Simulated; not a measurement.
The parent structure is KCl in the rock salt structure (space group Fm-3m, No. 225; a = 6.381 Å). Axes: x, y, z lie along the cube axes.

Structures relaxed with PBE, PAW, 420 eV (spin-orbit coupling left out).

Base:

Simulated powder pattern, Cu Kα1, λ = 1.54056 Å (kinematic, ideal powder, no thermal factors, no anomalous dispersion; the 10 strongest lines at most, above 2 %, up to 2θ = 90°):

```
2θ (°)  I/Imax (%)    hkl
------  ----------  -----
27.94          100  (200)
39.93           68  (220)
49.43           22  (222)
57.74          9.9  (400)
65.34           26  (420)
72.50           19  (422)
86.13          6.1  (440)
```

After one change:

Simulated powder pattern, Cu Kα1, λ = 1.54056 Å (kinematic, ideal powder, no thermal factors, no anomalous dispersion; the 10 strongest lines at most, above 2 %, up to 2θ = 90°):

| 2θ (°) | I/Imax (%) |
|---|---|
| 27.25 | 100 |
| 28.18 | 45 |
| 38.91 | 35 |
| 39.60 | 65 |
| 48.73 | 33 |
| 56.20 | 10 |
| 63.56 | 13 |
| 64.04 | 13 |
| 65.49 | 12 |
| 70.93 | 19 |

Task: Which of these changes matches the shifts?
A) biaxial strain +1.00 %, plane normal [001], relaxed out of plane
B) biaxial strain +2.50 %, plane normal [001], relaxed out of plane
C) biaxial strain −2.00 %, plane normal [001], relaxed out of plane
D) biaxial strain +2.00 %, plane normal [001], relaxed out of plane

Result: B, biaxial strain +2.50 %, plane normal [001], relaxed out of plane. Its volume per atom is 33.84 Å³ against 32.48 Å³, and its space group is I4/mmm (No. 139).

No phonon test of stability was made.
